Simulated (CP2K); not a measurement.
**Several settings converged on In (I4/mmm, 1 atom in the cell)**

```yaml
crystal:
  lattice:
    - [3.38754, 0.00000, 0.00000]
    - [0.25076, 3.37825, 0.00000]
    - [-1.81915, -1.68912, 2.30499]
  atoms:
    - { symbol: In, position: [0.00000, 0.00000, 0.00000] }
```

Base method: PBE, GPW, DZVP-MOLOPT-SR-GTH basis, GTH-PBE potentials (GTH_POTENTIALS) in CP2K.

Base settings: CUTOFF = 500 Ry; REL_CUTOFF = 50 Ry; SMEAR/METHOD = FERMI_DIRAC; ELECTRONIC_TEMPERATURE = 1160.45 K; KPOINTS/SCHEME = MONKHORST-PACK 5 5 5; XC_FUNCTIONAL = PBE; In/BASIS_SET = DZVP-MOLOPT-SR-GTH-q13; In/POTENTIAL = GTH-PBE-q13; METHOD = GPW; EPS_DEFAULT = 1e-11.

Core times come from one kind of shared machine, to one figure; runs under 30 s give none.

**The setting basis**

Level: DFT PBE, GPW, TZV2P-MOLOPT-SR-GTH basis, GTH-PBE potentials (GTH_POTENTIALS).

Moved along: ADDED_MOS, In/BASIS_SET and, for the three MOLOPT-PBE-GTH sets, the potential file (POTENTIAL_UZH in place of GTH_POTENTIALS), so small differences between the two families need not come from the basis alone.

The second cell is the first with its lattice scaled by 0.98.

The mesh stays at the base's, so the ladder's end is converged at best in this setting alone.

The sets are ordered by size and need not be nested.

Only quantities that move along the ladder and can be compared are tabulated.

| basis (functions) | energy of the compressed cell less the first (meV/atom) | pressure (GPa) |
|---|---|---|
| SZV-MOLOPT-SR-GTH-q13 (9) | 95.57 | 8.21 |
| DZVP-MOLOPT-PBE-GTH-q13 (25) | 42.67 | 3.00 |
| DZVP-MOLOPT-SR-GTH-q13 (25) | 41.33 | 2.90 |
| TZVP-MOLOPT-PBE-GTH-q13 (34) | 40.77 | 2.82 |
| TZVP-MOLOPT-SR-GTH-q13 (34) | 40.96 | 2.84 |
| TZV2P-MOLOPT-PBE-GTH-q13 (41) | 40.90 | 2.84 |
| TZV2P-MOLOPT-SR-GTH-q13 (41) | 41.27 | 2.87 |

Coarsest basis (functions) that holds the pressure within 0.1 GPa of the last step, with all finer ones: DZVP-MOLOPT-SR-GTH-q13 (25); the step before is off by 0.13 GPa.

Coarsest basis (functions) that holds the energy of the compressed cell less the first within 1 meV/atom of the last step, with all finer ones: DZVP-MOLOPT-SR-GTH-q13 (25); the step before is off by 1.4 meV/atom.

**The setting rel cutoff**

The second cell is the first with its lattice scaled by 0.98.

The mesh stays at the base's, so the ladder's end is converged at best in this setting alone.

Only quantities that move along the ladder and can be compared are tabulated.

| REL_CUTOFF | free energy less the last step's (meV/atom) | energy of the compressed cell less the first (meV/atom) | pressure (GPa) | core time / last (rough) |
|---|---|---|---|---|
| 10 Ry | -1242.02 | 230.33 | 23.64 | 0.7 |
| 20 Ry | -146.30 | 58.60 | 5.68 | – |
| 30 Ry | -3.03 | 39.74 | 3.07 | 0.5 |
| 40 Ry | 0.07 | 41.54 | 2.89 | 0.7 |
| 100 Ry | 0.00 | 41.32 | 2.90 | 1 |

Coarsest REL_CUTOFF that holds the energy of the compressed cell less the first within 1 meV/atom of the last step, with all finer ones: 40 Ry; the step before is off by 1.6 meV/atom.

Coarsest REL_CUTOFF that holds the pressure within 0.1 GPa of the last step, with all finer ones: 40 Ry; the step before is off by 0.17 GPa.

Coarsest REL_CUTOFF that holds the free energy within 0.5 meV/atom of the last step, with all finer ones: 40 Ry; the step before is off by 3.0 meV/atom.

On the base run: the starting cell has typed, rounded lattice constants, without a prior relaxation at this level. Its lattice was rescaled by up to half a per cent. Values carry the incompleteness of an atom-centred basis. Without a gap this mesh is coarse (it stands for a supercell whose shortest vector is 16 Å).

Left out of this page: 2 runs of the series outside the window shown, repeating another row's setting, or not comparable.
